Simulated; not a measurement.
In a bare Al wire along [100], 9 atoms a period, spin-degenerate bands cross the Fermi level 7 times between Γ and the zone edge.

These are PBE (plane waves to 420 eV, PAW) values and carry that method's errors. Mesh 1×1×16. No spin polarisation. It repeats along c; a and b span vacuum. An idealised model, cut from the bulk lattice. Symmetry and one short period hold its shape; lower forms weren't sought.

### Question
What are the conductance and the two-terminal resistance of a perfect, endless piece?

### Answer
Each crossing on the half of the zone with k > 0 has a partner at −k, so it gives one mode in each direction. Counting spin there are 14 modes, each carrying e²/h = 38.74 μS. G = 14 × 38.74 = 542.4 μS and R = 1/G = 1.84 kΩ, whatever the length. Scattering by phonons, roughness and contacts can only raise R.
